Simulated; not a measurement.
Partial pair distribution functions of a relaxed model of amorphous Al30O48H6, broadened by 0.06 Å; density 3.01 g/cm³. These are PBE, scalar-relativistic without spin-orbit coupling (plane waves to 420 eV, PAW) values and carry that method's errors.

It comes from a melt-quench run on a machine-learned potential (CHGNet), relaxed afterwards by DFT. O atoms were pushed apart under 1.9 Å during the dynamics, to hinder bonds among them. The hot cell started wider than the set density and was brought back towards it in steps. It is the lowest in DFT energy of 2 quenches. It is a model cell: composition and starting density were chosen by hand, and all elements were melted together. No dispersion term was used. A short ab initio anneal came between quench and relaxation. Its density started from a set value of 2.95 and ended at 3.01 g/cm³. Cooling (nominally 180 K/ps over its main leg) ran many orders faster than in experiment, which tends to leave more defects and strain. One small periodic cell is one sample of the glass; other quenches scatter about these values. Volume and shape were free in the relaxation.

| r (Å) | g Al-O | g O-H | g Al-Al | g O-O |
|---|---|---|---|---|
| 0.75 | 0.00 | 0.00 | 0.00 | 0.00 |
| 0.85 | 0.00 | 0.43 | 0.00 | 0.00 |
| 0.95 | 0.00 | 5.67 | 0.00 | 0.00 |
| 1.05 | 0.00 | 7.11 | 0.00 | 0.00 |
| 1.15 | 0.00 | 0.90 | 0.00 | 0.00 |
| 1.25 | 0.00 | 0.01 | 0.00 | 0.00 |
| 1.35 | 0.00 | 0.18 | 0.00 | 0.00 |
| 1.45 | 0.00 | 1.00 | 0.00 | 0.00 |
| 1.55 | 0.02 | 1.47 | 0.00 | 0.00 |
| 1.65 | 0.83 | 0.53 | 0.00 | 0.00 |
| 1.75 | 5.72 | 0.79 | 0.00 | 0.00 |
| 1.85 | 7.89 | 1.10 | 0.00 | 0.00 |
| 1.95 | 3.71 | 0.23 | 0.00 | 0.00 |
| 2.05 | 1.05 | 0.00 | 0.00 | 0.00 |
| 2.15 | 0.35 | 0.01 | 0.00 | 0.00 |
| 2.25 | 0.26 | 0.21 | 0.00 | 0.03 |
| 2.35 | 0.11 | 0.24 | 0.01 | 0.39 |
| 2.45 | 0.12 | 0.41 | 0.11 | 1.13 |
| 2.55 | 0.07 | 1.15 | 0.29 | 1.52 |
| 2.65 | 0.11 | 0.85 | 1.09 | 2.43 |
| 2.75 | 0.25 | 0.88 | 1.35 | 2.92 |
| 2.85 | 0.32 | 1.53 | 1.70 | 2.97 |
| 2.95 | 0.39 | 1.37 | 1.66 | 2.48 |
| 3.05 | 0.41 | 1.12 | 2.34 | 1.70 |
| 3.15 | 0.54 | 0.85 | 2.82 | 1.24 |
| 3.25 | 0.74 | 0.61 | 2.22 | 0.98 |
| 3.35 | 0.78 | 1.06 | 1.96 | 0.77 |
| 3.45 | 0.94 | 1.13 | 1.90 | 0.68 |
| 3.55 | 1.02 | 1.70 | 1.21 | 0.48 |
| 3.65 | 1.28 | 2.12 | 0.59 | 0.57 |
| 3.75 | 1.39 | 1.25 | 0.31 | 0.60 |
| 3.85 | 1.49 | 1.15 | 0.26 | 0.51 |
| 3.95 | 1.34 | 1.36 | 0.33 | 0.55 |
| 4.05 | 1.35 | 1.24 | 0.54 | 0.59 |
| 4.15 | 1.64 | 1.07 | 0.58 | 0.47 |
| 4.25 | 1.55 | 1.14 | 0.58 | 0.48 |
| 4.35 | 1.50 | 0.80 | 0.83 | 0.69 |
| 4.45 | 1.17 | 0.70 | 0.97 | 0.90 |
| 4.55 | 1.11 | 0.58 | 0.81 | 1.02 |
| 4.65 | 1.06 | 0.46 | 0.57 | 1.05 |

Within 2.48 Å each Al has 4.80 O neighbours on average.
